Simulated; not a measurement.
The starting structures come from a database of crystals and need not be the phases stable at ambient conditions.

Data:

```yaml
crystal:
  lattice:
    - [3.86607, 0.00000, 0.00000]
    - [-1.93304, 3.34812, 0.00000]
    - [1.93304, 1.11604, 3.15663]
  atoms:
    - { symbol: Mg, position: [0.00000, 0.00000, 0.00000] }
    - { symbol: Se, position: [0.00000, 0.50000, 0.50000] }
```

Space group of this cell: Fm-3m, rock salt. The cell is taken as given.

Level of theory: r2SCAN (plane waves, PAW).

The current runs along the normal of the first two printed vectors; no spin-orbit coupling. Scaled by the factor s: all lengths (ions clamped). Meshes 12×12×12 and 12×12 across the current in all rows.

| s | mean pressure (GPa) | slowest mid-gap decay constant κ (1/Å) |
|---|---|---|
| 0.98 | 4.8 | ? |
| 1.00 | 0.2 | 0.178 |
| 1.02 | -3.4 | 0.168 |

**Question.** Take the slope of the slowest mid-gap decay constant κ against ln s from the two given rows, extrapolate to s = 0.98, and say what the run there gives.

**Answer.** Slope = (0.168 − 0.178) / ln 1.02 = -0.505 1/Å. The line gives 0.178 + (-0.505) × ln 0.98 = 0.188 1/Å. The run gives 0.188 1/Å, as the line does.
